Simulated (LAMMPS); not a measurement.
Melts of Si (diamond structure) cooled to 300 K at several rates.

Model: classical MD, pair style tersoff, file SiCGe.tersoff (SiCGe.tersoff-Si(D)-Ge) (LAMMPS).

```
cooling rate (K/s)  energy above the crystal  state                  density       coordination number       rough cost
------------------  ------------------------  -----  -----------------------  ------------------------  ---------------
3e+12                          0.236 eV/atom  glass  2.27 g/cm³ (one sample)  4.07 (counted to 2.82 Å)  40 core-minutes
1e+13                          0.256 eV/atom  glass  2.27 g/cm³ (one sample)  4.09 (counted to 2.82 Å)   8 core-minutes
1e+14                          0.312 eV/atom  glass  2.29 g/cm³ (one sample)  4.16 (counted to 2.82 Å)   7 core-minutes
```

Costs are rough and include melting and analysis.
